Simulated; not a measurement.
**InSb, response to strain**

Base system: InSb in the zinc blende structure (space group F-43m, No. 216; a = 6.635 Å). Axes: x, y, z lie along the cube axes.

Strains are applied to the cell and any free atomic positions relax; under biaxial strain the out-of-plane vector relaxes too.

Method: Kohn–Sham DFT with the PBE functional, run with PAW and 420 eV plane waves, no spin-orbit coupling.

Candidates:
(a) biaxial strain −1.25 %, plane normal [111], relaxed out of plane
(b) biaxial strain −2.08 %, plane normal [111], relaxed out of plane
(c) biaxial strain +1.67 %, plane normal [111], relaxed out of plane

Notes on the quantities. energy relative to the base: free energy F.

Q: Order them by energy relative to the base, lowest first.

A: (a) biaxial strain −1.25 %, plane normal [111], relaxed out of plane (+2.9 meV/atom), (c) biaxial strain +1.67 %, plane normal [111], relaxed out of plane (+4.9 meV/atom), (b) biaxial strain −2.08 %, plane normal [111], relaxed out of plane (+8.2 meV/atom)

Whether these cells are dynamically stable was not tested. All final runs are without spin polarisation.
